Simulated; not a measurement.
**Response to strain in Ge**

The parent structure is Ge in the diamond structure (space group Fd-3m, No. 227).

```
Ge
1.0
    0.00000     2.88084     2.88084
    2.88084     0.00000     2.88084
    2.88084     2.88084     0.00000
Ge
2
Direct
  0.00000   0.00000   0.00000
  0.25000   0.25000   0.25000
```

Cartesian axes are those of the cell as printed.

Strains are applied to the cell and any free atomic positions relax.

Calculations: DFT with PBE, PAW potentials and a 420 eV plane-wave cutoff, without spin-orbit coupling.

Candidates:
(a) tensor shear ε_xy = +1.43 %
(b) tensor shear ε_xy = +0.57 %
(c) tensor shear ε_xy = +0.86 %

Notes on the quantities. energy relative to the base: free energy F.

Q: Order them by energy relative to the base, highest first.

A: (a) tensor shear ε_xy = +1.43 % (+3.2 meV/atom), (c) tensor shear ε_xy = +0.86 % (+1.2 meV/atom), (b) tensor shear ε_xy = +0.57 % (+0.5 meV/atom)

Stability against distortions was not tested.
